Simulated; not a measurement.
Response to strain in WSi2

Consider WSi2 (space group I4/mmm, No. 139; a = 3.229 Å, c = 7.870 Å; relaxed with 0.1 eV smearing). Axes: x, y, z lie along a, b, c of the conventional cell.

Strains are applied to the cell and any free atomic positions relax; under biaxial strain the out-of-plane vector relaxes too; under stress the whole cell relaxes.

Calculations: PBE (PAW, without spin-orbit coupling), earlier PAW set.

Notes on the quantities. energy relative to the base: free energy F; pressure: mean of the normal stresses, compression positive.

```json
[
 {"change": "base", "energy relative to the base": "0 meV/atom", "pressure": "0.0 GPa", "shortest interatomic distance": "2.605 Å"},
 {"change": "biaxial strain −4.54 %, plane normal [001], relaxed out of plane", "energy relative to the base": "+96 meV/atom", "pressure": "17.7 GPa", "shortest interatomic distance": "2.556 Å"},
 {"change": "biaxial strain −4.47 %, plane normal [001], relaxed out of plane", "energy relative to the base": "…", "pressure": "…", "shortest interatomic distance": "2.557 Å"},
 {"change": "biaxial strain +4.10 %, plane normal [001], relaxed out of plane", "energy relative to the base": "+65 meV/atom", "pressure": "-11.4 GPa", "shortest interatomic distance": "2.559 Å"},
 {"change": "isotropic strain −0.86 %", "energy relative to the base": "+6.4 meV/atom", "pressure": "6.0 GPa", "shortest interatomic distance": "2.589 Å"},
 {"change": "isotropic strain +2.03 %", "energy relative to the base": "+32 meV/atom", "pressure": "-11.5 GPa", "shortest interatomic distance": "2.640 Å"},
 {"change": "isotropic strain +4.34 %", "energy relative to the base": "+136 meV/atom", "pressure": "-20.7 GPa", "shortest interatomic distance": "2.675 Å"},
 {"change": "uniaxial stress, 3 GPa tension along x", "energy relative to the base": "+1.1 meV/atom", "pressure": "–", "shortest interatomic distance": "2.601 Å"},
 {"change": "uniaxial stress, 5 GPa tension along z", "energy relative to the base": "+2.3 meV/atom", "pressure": "–", "shortest interatomic distance": "2.631 Å"},
 {"change": "tensor shear ε_xy = +0.87 %", "energy relative to the base": "+2.6 meV/atom", "pressure": "0.1 GPa", "shortest interatomic distance": "2.605 Å"}
]
```

**Question.** What belongs in the blanks?

**Answer.** 
- biaxial strain −4.47 %, plane normal [001], relaxed out of plane, energy relative to the base: +93 meV/atom
- biaxial strain −4.47 %, plane normal [001], relaxed out of plane, pressure: 17.4 GPa

Stability under load was not tested beyond the relaxation. The final runs are not spin-polarised.
